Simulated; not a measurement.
Base system: Te (space group P3_121, No. 152; a = 4.5211 Å, c = 5.9549 Å; made of chains). Axes: x lies along a and z along c of the hexagonal cell.

The values are results of plane-wave PAW DFT at the PBE level (unnamed code 420 eV), spin-orbit coupling left out, earlier PAW set, not measurements.

The change: uniaxial strain ε_xx = −4.81 %, all other strain components held at zero, atoms relaxed at fixed cell.

### Question
What happens to the stress?

### Answer
The stress (xx, yy, zz, yz, xz, xy; compression positive) is (1.96, 0.46, 1.27, 0.66, 0.00, 0.00) GPa.

### Question
What does the calculation give for the energy relative to the base after the change?

### Answer
The energy increases by 9.2 meV/atom.

No phonon test of stability was made. No dispersion term is included, though the crystal is made of layers, chains or molecules, so its spacings can come out too wide.
